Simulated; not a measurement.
A run: BN with a change (N → As); PBEsol-D3(BJ) (PAW; 420 eV plane waves; no spin-orbit coupling).

Input:

Input:
```yaml
crystal:
  lattice:
    - [3.3493502856, 0, 0]
    - [-1.6746751428, 2.9006224335, 0]
    - [0, 0, 7.4488799155]
  atoms:
    - { symbol: B, position: [0.3333333333, 0.6666666667, 0.25] }
    - { symbol: B, position: [0.6666666667, 0.3333333333, 0.75] }
    - { symbol: As, position: [0.3333333333, 0.6666666667, 0.75] }
    - { symbol: As, position: [0.6666666667, 0.3333333333, 0.25] }
basis: { ecutwfc: 420, ecutrho_ratio: 4, xc_grid: 2, fft_grid_basis: typed }
kpoints: { mp_grid: { grid: [11, 11, 5] } }
hamiltonian:
  xc: pbesol
  dispersion: d3bj
  pseudopotentials: { kind: paw }
scf: { occupations: { method: fermi_dirac, width: 0.05 }, convergence: { dr2_threshold: 0.0000000004 } }
output: { forces: true, stress: true }
checkpoint: { write: state.ck, write_every: 1000 }
```

Output (explanatory and most iteration lines left out):

```
Pseudopotential: B, paw, valence charge 3
Pseudopotential: As, paw, valence charge 15
Crystal: 4 atoms, lattice volume = 72.367 Å³
Basis set: ecut = 420 eV, 1453 PW (Γ), exchange–correlation on 48×48×100 points (8 copies of the dense FFT grid, shifted against one another)
Bands: 22, of which v1, the nominal top of the filled ones, is band 18 counted from 1 (17 counted from 0)
Symmetry: 24 space group operations
Space group: P63/mmc (ITA 194), of the structure as read, at distance tolerance 4.2e-5 Å
k-points: 48 of 605
Functional: x = pbesol(κ = 0.804, μ = 0.12345679012345678), c = pbesol(β = 0.046)
SCF iter   1: F=—  HF=-9930.465849 eV  |F-HF|=—  |Δ(HF+E_count)|=         —  Δρ=4.06e-3  dr2=1.72e-2  ethr=1.77e-3  ⟨swp⟩=6.2  Hψ=4898  notcnv=0
SCF iter   2: F=—  HF=-9930.460980 eV  |F-HF|=—  |Δ(HF+E_count)|=   4.87e-3  Δρ=1.54e-3  dr2=2.14e-3  ethr=4.78e-5  ⟨swp⟩=2.4  Hψ=1775  notcnv=0
SCF 1 converged in 8 iterations: F = -9930.460965 eV  dr2 = 3.52e-10
SCF converged after 8 iterations
Free energy (F): -9930.460965 eV
Internal energy: -9930.460270 eV  (E = F + TS)
E sigma→0 (E₀):  -9930.460617 eV
Entropy (-TS):   -0.000695 eV (-0.174 meV/atom)
Fermi energy:    7.107564 eV
  E_disp       = -0.855852  (pairwise vdW)
--- Forces (eV/Å), atoms counted from 1 ---
  atom   1  B      0.00000000    -0.00000000     0.00000000
  atom   2  B      0.00000000     0.00000000     0.00000000
  atom   3  As     0.00000000     0.00000000     0.00000000
  atom   4  As     0.00000000    -0.00000000     0.00000000
--- Stress (GPa, compression-positive) ---
       -0.002319      -0.000000       0.000000
        0.000000      -0.002319       0.000000
        0.000000       0.000000      -0.007966
  P = ⅓ Tr σ = -0.0042 GPa (-0.042 kbar)
```

A substituted structure can be a hypothetical phase: it was relaxed in the symmetry of its start and not tested for stability.
